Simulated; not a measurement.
LaCl3 (P6₃/m, No. 176; cell taken from a computed entry)

Computed with HSE06 (PAW).

Numerical settings: plane-wave cutoff 500 eV, 4×4×6 k mesh (along the axes of the cell as run), gaussian smearing 0.02 eV, scalar-relativistic PAW data made under PBE.

Cell: relaxed with r²SCAN: a = b = 7.5477 Å, c = 4.3791 Å, α = β = 90.00°, γ = 120.00°.

```yaml
band_gap: 5.76 eV (on the SCF k mesh)
```

Note: cell and atoms aren't relaxed at this level (largest force component 0.07 eV/Å, pressure -0.3 GPa).

Spin–orbit coupling is not included.
